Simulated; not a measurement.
The reference is PbS in the rock salt structure (space group Fm-3m, No. 225; a = 5.903 Å).

All numbers come from PBEsol (PAW; 420 eV plane waves; without spin-orbit coupling).

For the base:

- Pressure: 0.0 kbar
- Electron mass: 0.070 mₑ along k, 0.15 mₑ across (at L)
- Valley order: L along ⟨111⟩ 0.19 eV; a point along ⟨110⟩, about 0.7 Å⁻¹ from Γ 1.14 eV
- Width of the top valence band: 3.58 eV

Now apply this change: every lattice vector is stretched by 1.00 %, atoms relaxed at fixed cell.

**Question.** How does this affect the pressure, energy relative to the base, electron mass, valley order and width of the top valence band?

**Answer.** The pressure goes from zero to -16.8 kbar; the energy goes up by 4.2 meV/atom; the electron mass goes from 0.070 mₑ along k, 0.15 mₑ across (at L) to 0.10 mₑ along k, 0.15 mₑ across (at L); the valley order (the lowest conduction-band minima on the path, energy above the VBM, named in the base's zone) goes from L along ⟨111⟩ 0.19 eV; a point along ⟨110⟩, about 0.7 Å⁻¹ from Γ 1.14 eV to L along ⟨111⟩ 0.30 eV; a point along ⟨110⟩, about 0.6 Å⁻¹ from Γ 1.21 eV; the width of the top valence band falls by 0.23 eV (3.58 eV → 3.35 eV).

With Pb present, leaving out spin-orbit coupling can change the band edges. The levels and masses belong to the bands next to the band gap. The cells carry an imposed strain or load. Masses are band curvatures over ±0.01 Å⁻¹ around the edge. Along k means along the line from Γ to the band edge. Whether these cells are dynamically stable was not tested.
